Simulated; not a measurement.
Worked example: relaxation of the atoms of hcp Re (P6_3/mmc, lowered to P-3m1 by the displaced atom at the start; 2 atoms in the cell).

Method: PBE (plane waves, PAW).

The change in words: one atom moved by 0.15 angstrom; relax: default → atoms; relax.f_tol: default → 0.001 eV/Å. Reference geometry:
```xyz
2
Lattice="1.3731 -2.3783 0.0000 1.3731 2.3783 0.0000 0.0000 0.0000 4.4377" Properties=species:S:1:pos:R:3 pbc="T T T"
Re     1.3731     0.7928     1.1094
Re     1.3731    -0.7928     3.3283
```

Reference input (self-consistent single point, DFT, PBE, plane waves, default PAW files): basis.ecutwfc = 420 eV; kpoints.mp_grid.grid = 14 14 8; hamiltonian.xc = pbe; hamiltonian.pseudopotentials = {kind: paw} (the program's default PAW files); scf.occupations.method = gaussian; scf.occupations.width = 0.1 eV. This run's input differs from it in these lines:

Input:
```diff
@@ -7,4 +7,4 @@
   atoms:
-    - { symbol: Re, position: [0.33333333, 0.66666667, 0.25000000] }
-    - { symbol: Re, position: [0.66666667, 0.33333333, 0.75000000] }
+    - { symbol: Re, position: [0.33333300, 0.66666700, 0.28380100] }
+    - { symbol: Re, position: [0.66666700, 0.33333300, 0.75000000] }
 basis:
@@ -18,2 +18,4 @@
   occupations: { method: gaussian, width: 0.1 eV }
+relax:
+  f_tol: 0.001
 output:
```

Output, abridged:

```
   [... SCF lines of the steps left out ...]
relax step   1: F+E_penalty+E_count = -21736.04575332 eV  Δ(F+E_penalty+E_count) = +0.000e0 eV  max|allowed force component| = 1.360e0 eV/Å  Δτ_max = 0.0000 Å  (7 SCF iters, dr2 threshold 1.00e-7 eV, accepted)
relax step   2: F+E_penalty+E_count = -21736.12623628 eV  Δ(F+E_penalty+E_count) = -8.048e-2 eV  max|allowed force component| = 8.363e-3 eV/Å  Δτ_max = 0.0740 Å  (6 SCF iters, dr2 threshold 1.00e-4 eV, accepted)
relax step   3: F+E_penalty+E_count = -21736.12623628 eV  Δ(F+E_penalty+E_count) = -1.033e-9 eV  max|allowed force component| = 8.469e-3 eV/Å  Δτ_max = 0.0000 Å  (6 SCF iters, accepted)
relax step   4: F+E_penalty+E_count = -21736.12624445 eV  Δ(F+E_penalty+E_count) = -8.173e-6 eV  max|allowed force component| = 9.531e-5 eV/Å  Δτ_max = 0.0010 Å  (6 SCF iters, dr2 threshold 4.48e-9 eV, accepted)
relax step   5: F+E_penalty+E_count = -21736.12624445 eV  Δ(F+E_penalty+E_count) = +7.276e-12 eV  max|allowed force component| = 9.678e-5 eV/Å  Δτ_max = 0.0000 Å  (6 SCF iters, accepted)
the relaxation is at rest under the 12 symmetry operations that the run kept from its start: a minimum is not shown …
Stability not checked: this state was not tested for a lower state beside it, because too few of the mixer's solves of this state at the end of the SCF gave a …
Free energy (F): -21736.126244 eV
Internal energy: -21736.119271 eV  (E = F + TS)
E sigma→0 (E₀):  -21736.122758 eV
Entropy (-TS):   -0.006973 eV (-3.487 meV/atom)
Fermi energy:    24.378924 eV
--- Forces (eV/Å), atoms counted from 1 ---
  atom   1  Re     0.00000000     0.00000000    -0.00009678
   [... lines left out ...]
--- Relaxed structure (5 steps of the walk, 5 accepted, 0 SCFs on fresh bases) ---
  F+E_penalty+E_count = -21736.12624445 eV   max|allowed force component| = 9.678e-5 eV/Å
  atoms:
    - { symbol: Re, position: [0.33333333333333337, 0.6666666666666666, 0.26690297809157193] }
    - { symbol: Re, position: [0.6666666666666666, 0.33333333333333337, 0.7668980219084282] }
```

The run converged.  The full log also holds: “iter 3 did not close the SCF: its close was put off for the readings that it lacked (scf_convergence_deferred on its scf_iter line)”. The full log also holds: “iter 4 did not close the SCF: its close was put off for the readings that it lacked (scf_convergence_deferred on its scf_iter line)”.

Summary of the result:
| Quantity | Result |
|---|---|
| Free energy E − TS (on the zero of these files) | -21736.1262 eV |
| Fermi level (on the code's own zero) | 24.38 eV |
| Pressure | 12.29 GPa |
| Relaxation steps | 5 |

The starting cell has typed, rounded lattice constants, without a prior relaxation at this level. Its lattice was rescaled by up to half a per cent. For this run, on top of that: one atom moved by 0.15 angstrom. Spin polarisation is off. The relaxation keeps the symmetry of its start, so its end need not be a minimum. The program's pressure includes its estimate of the finite-basis (Pulay) stress.

Cost on one core of a shared machine: roughly 30 s.
